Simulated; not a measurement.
# How the bulk modulus of TlF (Pbcm, No. 57) moves with the method

No measured value is used here.

```json
[
 {"level (code)": "LDA", "value (GPa)": "…", "cell (Å³/atom)": "19.11"},
 {"level (code)": "PBEsol", "value (GPa)": "13.0", "cell (Å³/atom)": "21.06"},
 {"level (code)": "r²SCAN", "value (GPa)": "12.3", "cell (Å³/atom)": "21.90"}
]
```

Task: Some entries are withheld; supply them.

Result: 
- LDA, value (GPa): 24.4

Density-functional levels without +SOC have no spin–orbit coupling. Each level is taken at its own relaxed cell. Cutoffs differ between the levels. The program's density-functional and Hartree–Fock values are scalar-relativistic unless marked +SOC, with PAW data made under PBE.
